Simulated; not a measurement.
**Metal contacts to BN-zb**

Periodic stacks without vacuum, cut from bulk faces, the film strained to the host (the strain listed is the mean of the two in-plane strains, which can differ in sign: -0.9 and +1.1% for Y, -1.3 and +0.7% for Ti), the lowest start of each (left out: tilted potentials, unlike interfaces, a Fermi level in a band); PBE edges.

The numbers are results of PBE (plane waves to 420 eV, PAW), not measurements. Scalar-relativistic, without spin–orbit coupling; the runs are not spin-polarised.

| contact | faces of host and metal | film strain (%) | spacing (Å) | hole barrier (eV) | electron barrier (eV) |
|---|---|---|---|---|---|
| hcp Mg (1 1 0) on zinc-blende BN (1 1 0) | BN/BN, Mg/Mg | -1.4 | 1.70 | 2.74 | 1.72 |
| hcp Ti (0 0 1) on zinc-blende BN (1 1 0) | BN/BN, Ti/Ti | -0.3 | 1.68 | 1.64 | 2.83 |
| hcp Y (0 0 1) on zinc-blende BN (1 1 0) | BN/BN, Y/Y | +0.1 | 1.86 | (withheld) | (withheld) |
| fluorite-type CoSi2 (1 1 0) on zinc-blende BN (1 1 0) | BN/BN, CoSi/CoSi | -4.4 | 1.76 | 1.58 | 2.89 |
| fcc Cu (0 0 1) on zinc-blende BN (0 0 1) | B/B, Cu/Cu | -0.1 | 1.68 | 1.86 | 2.60 |
| bcc W (1 1 0) on zinc-blende BN (1 1 0) | BN/BN, W/W | -1.4 | 1.89 | 1.74 | 2.72 |
| fcc Pt (1 1 1) on zinc-blende BN (1 1 0) | BN/BN, Pt/Pt | +4.4 | 1.71 | 1.72 | 2.74 |
| fcc Ir (0 0 1) on zinc-blende BN (0 0 1) | N/N, Ir/Ir | +4.7 | 1.49 | 0.92 | 3.55 |

### Question
What belongs in the gaps?

### Answer

- hcp Y (0 0 1) on zinc-blende BN (1 1 0), hole barrier (eV): 2.09
- hcp Y (0 0 1) on zinc-blende BN (1 1 0), electron barrier (eV): 2.37
